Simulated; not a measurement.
Take As in the A7 type structure (space group R-3m, No. 166; a = 3.7611 Å, c = 10.7335 Å (hexagonal axes); layered) as the base.

Method: Kohn–Sham DFT with the r2SCAN+rVV10 functional, run with PAW and 500 eV plane waves, no SOC.

Each stacking is fully relaxed; shifts [u, v] are in units of the layer's in-plane vectors (at 120° in hexagonal layers), while a₁, a₂ are such vectors taken at 60°, directed so that the upper atom of each buckled layer lies at (a₁+a₂)/3 from the lower one.

Its layers were stacked in one of the ways below and relaxed. Results:

```tsv
quantity	base	after
gap between layers	–	2.30 Å
shortest interatomic distance	2.517 Å	2.517 Å
layer repeat distance	–	3.58 Å
energy relative to the base (σ→0)	0.00 eV/atom	0.00 eV/atom
```

Task: Which of these stackings matches the results?
A. two layers a cell, second shifted by (a₁+a₂)/3, start P-3m1
B. one layer a cell, next layer shifted by 2(a₁+a₂)/3, start R-3m
C. one layer a cell, next layer shifted by (a₁+a₂)/3, start R-3m

Result: B, one layer a cell, next layer shifted by 2(a₁+a₂)/3, start R-3m. This is the A7 structure's own stacking, so the run returns the base. For comparison, the gap between layers in the other runs: two layers a cell, second shifted by (a₁+a₂)/3, start P-3m1 gives 4.00 Å (the wider of its two unequal gaps); one layer a cell, next layer shifted by (a₁+a₂)/3, start R-3m gives 4.03 Å.

No symmetry-breaking start was tried, so stability is untested.
